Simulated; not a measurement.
Amorphous Si$_{56}$O$_{56}$C$_{28}$

A CHGNet melt-quench gave the starting glass, which DFT then relaxed. O atoms were pushed apart under 1.9 Å during the dynamics, to hinder bonds among them. The hot cell started wider than the set density and was brought back towards it in steps. It is the lowest in DFT energy of 4 quenches. It is a model cell: composition and starting density were chosen by hand, and all elements were melted together. No dispersion term was used.

Methods: PBE, scalar-relativistic without spin-orbit coupling; r2SCAN, scalar-relativistic without spin-orbit coupling. Geometry, pressure, stress and energy are those of the PBE run. Its sampling: a 2×2×2 Γ-centred mesh; Fermi-Dirac width 0.02 eV; no spin polarisation. Other functionals are single points at the zone centre (r2SCAN at 500 eV), free to take moments where seeds were set. The PBE gap is small and changes with the k-points sampled, so it is a value of this cell and mesh.

The number of atoms in the cell comes out as 140 and the density (volume relaxed, without dispersion) is 2.34 g/cm^3. The volume per atom is 14.21 Å³ and the pressure on a 2×2×2 Γ-centred mesh comes out as 0.00 GPa. The largest force and stress component on that mesh (the relaxation ran on the zone centre alone) is 0.20 eV/Å and 0.0 GPa and the energy relative to alpha cristobalite + 6H silicon carbide (lowest mix at this level among the phases computed, not always the ambient ones) is 536 meV/atom. The gap on a 2×2×2 Γ-centred mesh (PBE) is 0.20 eV and the gap at the zone centre (PBE) comes out as 0.27 eV. The gap at the zone centre (r2SCAN) is 0.32 eV.

Neighbours within Si-Si 2.60 Å, Si-O 2.22 Å, Si-C 2.19 Å, O-O 1.58 Å, O-C 1.70 Å, C-C 1.78 Å count as bonded. Two cations that share two anions don't count as bonded, nor two that share one unless they lie closer than Si-Si 2.38 Å, Si-C 2.00 Å, C-C 1.63 Å.

```json
{
 "Mean coordination of Si": "4.00 (1 with 2, 5 with 3, 44 with 4, 5 with 5, 1 with 6)",
 "Mean coordination of O": "2.12 (49 with 2, 7 with 3)",
 "Mean coordination of C": "3.25 (1 with 2, 19 with 3, 8 with 4)",
 "Mean Si-O bond": "1.687 Å (spread 0.082 Å, 118 counted)",
 "Mean Si-C bond": "1.884 Å (spread 0.058 Å, 54 counted)"
}
```

Its density started from a set value of 2.34 g/cm³. Cooling (nominally 240 K/ps over its main leg) ran many orders faster than in experiment, which tends to leave more defects and strain. Values belong to this one cell and scatter from quench to quench. Volume and shape were free in the relaxation. On a 2×2×2 Γ-centred mesh force components of up to 0.20 eV/Å stay, since the relaxation ran on the zone centre alone.
